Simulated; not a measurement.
C: stress against strain

C (diamond, Fd-3m, 5.695 Å³/atom at rest, cube axes along x, y and z) under a strain ε along a cube axis (axis z), the other axes held. PBE in a plane-wave DFT program (PAW, default set), 420 eV, 16×16×16 Γ-centred mesh, Fermi-Dirac smearing 0.05 eV; ions are relaxed within the symmetry of each cell. Stress is positive for a compressed cell.

Here s stands for strain and y for stress zz.

| strain (%) | stress zz (GPa) |
|---|---|
| -1.50 | 16.08 |
| -1.00 | 10.65 |
| -0.50 | 5.29 |
| 0.00 | 0.00 |
| 0.50 | -5.22 |
| 1.00 | -10.37 |
| 1.50 | -15.44 |
| 3.00 | ? |

Fit y of the 7 rows that show it with a straight line. Means: s 0, y 0.141. About the means, the sum of products is -73.555 and the sum of squares of s is 7.0000; the slope is their ratio. Least squares gives y = 0.141 - 10.5079·s. Residuals (row less fit): 0.177, 0.001, -0.105, -0.141, -0.107, -0.003, 0.181; standard error 0.146 (degrees of freedom: 5). The slope gives the elastic constant C11 = 1051 ± 6 GPa.

Task: What does the fit predict for y at s = 3.00, and how far is the calculated value from it?

Result: y = 0.141 - 10.5079 × 3.0 = -31.383 GPa. The calculation gives -30.28 GPa, 1.103 GPa above the prediction (2.4 % of the range of y in the table). The row lies outside the fitted rows, so this is an extrapolation. From the scatter of the fitted rows alone, a prediction at this place has a standard error of 0.227 GPa, so the miss is 4.9 times that.

One order more, fitted to all 13 runs of the series, follows each within 0.01, so the miss is the next term of a smooth law. Rows are the converged runs of the series near zero and its far end; series whose fitted rows scatter by over a few per cent of the range, as at a crossing or softening among them, aren't shown in this form. Most that stay on the fit to the last digits aren't either.
